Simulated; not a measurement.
Surface energy of the (11-23) surface of hcp Zr in its 1x1 cell, outermost plane spacing 0.59 Å in the ideal cut, worked from total energies, which count from the potentials' own zero.

These are PBE (plane waves to 420 eV, PAW) values and carry that method's errors.

Set-up: 18 atoms, 10.0 Å thick at the start (thin: gaps and levels are the slab's own); mesh 7x6x1; 0.1 eV smearing; dipole correction on; all atoms relaxed; start symmetry kept, larger cells not searched; no spin, no spin-orbit, no U.

| quantity | value |
|---|---|
| slab, Zr18 | -75300.2437 eV |
| bulk cell, Zr2, on the slab's in-plane mesh | -8367.6702 eV |
| area of one face | 39.685 Å² |

### Question
What surface energy follows, as the mean over the slab's two faces?

### Answer
the slab holds N = 9 bulk cells, so E(slab) − N·E(bulk) = 8.788 eV. Divided by 2A = 79.37 Å² this is 110.7 meV/Å², and with 1 eV/Å² = 16.02 J/m², γ = 1.77 J/m².
